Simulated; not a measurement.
Crystal: Se (R-3, not sure to be the ambient phase, 6 atoms a cell, 25.2 Å³ an atom); both levels run on this one cell.

Complex bands along the normal of (110) by the program (plane waves, PAW, no spin-orbit coupling). r2SCAN gives a gap of 1.25 eV and a slowest mid-gap decay of 0.113 1/Å.

Q: What does PBE give on the same cell, and what does that do to the current through 2 nm?

A: Gap 0.99 eV, κ = 0.100 1/Å. The mid-gap transmission through 2 nm changes by exp(2 × 20 × (0.113 − 0.100)) = a factor of 1.7 against r2SCAN.

The program is a code for electronic structure.
